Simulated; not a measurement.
Base system: MgS in the rock salt structure (space group Fm-3m, No. 225).

```
MgS
1.0
    0.00000     2.61484     2.61484
    2.61484     0.00000     2.61484
    2.61484     2.61484     0.00000
Mg S
1 1
Cartesian
  0.00000   0.00000   0.00000
  2.61484   2.61484   2.61484
```

Cartesian axes are those of the cell as printed.

The values are results of PBE (PAW; 420 eV plane waves; no spin-orbit coupling), not measurements.

Strains are applied to the cell and any free atomic positions relax; under biaxial strain the out-of-plane vector relaxes too.

One change was made to it. Results:

The band gap falls by 0.10 eV to 2.66 eV; the energy rises by 1.2 meV/atom; the smallest direct gap falls by 0.17 eV (3.60 eV → 3.43 eV).

### Question
Which change produced these results?
(A) biaxial strain +0.83 %, plane normal [111], relaxed out of plane
(B) biaxial strain −0.83 %, plane normal [111], relaxed out of plane
(C) biaxial strain +0.42 %, plane normal [111], relaxed out of plane

### Answer
A, biaxial strain +0.83 %, plane normal [111], relaxed out of plane. For comparison, the band gap in the other runs: biaxial strain −0.83 %, plane normal [111], relaxed out of plane gives 2.74 eV; biaxial strain +0.42 %, plane normal [111], relaxed out of plane gives 2.71 eV.

Stability against distortions was not tested.
